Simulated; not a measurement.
Start of a relaxation of germanium (1 1 0) on cubic CsPbBr3 (1 1 0) (film strained to the substrate, started from cuts of the bulks and a machine-learned relaxation; slabs Cs4Pb4Br10 and Ge24, which can lie off the formulas), prepared with a machine-learned potential:

```xyz
42
Lattice="8.4853 0.0000 -0.0035 0.0000 6.0000 0.0203 -3.5470 -0.4066 27.5703" Properties=species:S:1:pos:R:3 pbc="T T T"
Cs     5.7452     0.1578     1.7993
Pb     1.5287     3.0196     0.8961
Br     1.5070     0.1205     1.7269
Cs     1.4983    -0.0036     5.6599
Pb     5.7700     3.0696     5.3690
Br     3.7828     3.1570     2.9817
Br     7.7337     3.1222     2.9562
Br     5.7849     0.0692     5.5507
Cs     5.7919     0.0543     9.4981
Pb     1.5448     2.9807     9.8073
Br    -0.5848     3.0261     7.5887
Br     3.6577     3.0256     7.5883
Br     1.5291    -0.0192     9.6218
Cs     1.5506    -0.1132    13.3602
Pb     5.7939     3.0439    14.2784
Br     3.5216     2.8993    12.2093
Br    -0.4286     2.9195    12.2097
Br     5.7952    -0.0622    13.4385
Ge     3.8608     5.0186    18.4962
Ge    -0.3477     5.0388    18.4855
Ge     6.0081     3.6777    18.5193
Ge     1.7482     3.6486    18.5138
Ge     5.9800     1.8903    16.8249
Ge     1.7416     2.2261    16.4966
Ge    -0.2987     0.7699    16.7084
Ge     3.7702     0.7553    16.7319
Ge    -0.3630     5.0255    22.3519
Ge     3.8753     5.0325    22.3508
Ge     1.7603     3.6188    22.3504
Ge    -2.4898     3.6235    22.3341
Ge     1.7556     2.0317    20.4072
Ge    -2.4823     2.0308    20.4165
Ge     3.8785     0.6248    20.3925
Ge    -0.3619     0.6206    20.3967
Ge     3.8304     4.8601    26.0351
Ge    -0.2414     4.8920    26.0149
Ge    -2.4507     3.7428    25.9341
Ge     1.7825     3.4139    26.2549
Ge    -2.4945     1.9726    24.2239
Ge     1.7694     1.9901    24.2370
Ge    -0.3470     0.6271    24.2505
Ge     3.8662     0.6012    24.2686
```

Computed with PBE (plane waves to 420 eV, PAW). Scalar-relativistic, without spin–orbit coupling; the runs are not spin-polarised. Its k-point mesh 3×4×1, Fermi–Dirac width 0.05 eV.

Held fixed: cell quantities a, b, gamma; free forces relaxed under 0.04 eV/Å.

Question: What does it relax into, and how much energy is released?

Answer: The energy falls by 2.315 eV, and the end has space group P1.

```xyz
42
Lattice="8.4685 -0.0049 0.5342 -0.0021 5.9994 0.0884 -1.7926 -0.0928 27.7163" Properties=species:S:1:pos:R:3 pbc="T T T"
Cs     6.1047     0.2212     2.4646
Pb     2.2134     3.2505     1.3066
Br     2.3841     0.1768     1.7236
Cs     2.0219     0.1441     5.5444
Pb     6.3223     3.1439     6.0698
Br     4.0564     3.1646     4.0829
Br     8.1288     3.1910     3.5796
Br     6.3134     0.1408     6.1431
Cs     6.0127     0.0769    10.2648
Pb     1.8327     3.0821     9.8421
Br     0.4487     3.1211     7.1615
Br     4.6150     3.1029     8.5499
Br     1.7925     0.0858     9.6569
Cs     1.1639     0.0144    13.2888
Pb     5.6131     2.9685    14.5994
Br     3.3011     3.0434    12.5272
Br    -0.6649     3.0626    11.5305
Br     5.8455     0.0518    14.0950
Ge     5.5264     5.0880    19.0880
Ge     1.2828     5.3084    18.7642
Ge     7.7124     3.8011    19.0966
Ge     3.3431     3.8267    18.8394
Ge     7.6769     2.4120    16.9819
Ge     3.6031     2.3758    16.7955
Ge     1.3618     1.2326    17.1206
Ge     5.6043     1.1867    17.7802
Ge     1.0319     5.1937    22.8196
Ge     5.2733     5.2931    22.9324
Ge     3.1861     3.8225    22.8230
Ge    -1.1098     3.8231    22.5483
Ge     3.2488     2.2992    20.8188
Ge    -0.9216     2.3005    20.5515
Ge     5.4070     0.9272    20.8150
Ge     1.1606     0.8273    20.7048
Ge     5.0188     4.8750    26.4881
Ge     0.8444     4.9329    25.8666
Ge    -1.2711     3.7464    26.5808
Ge     2.7987     3.7038    26.9178
Ge    -1.2638     2.2942    24.5228
Ge     3.0972     2.3190    24.8191
Ge     0.9297     1.0271    24.5503
Ge     5.1453     0.8166    24.8708
```
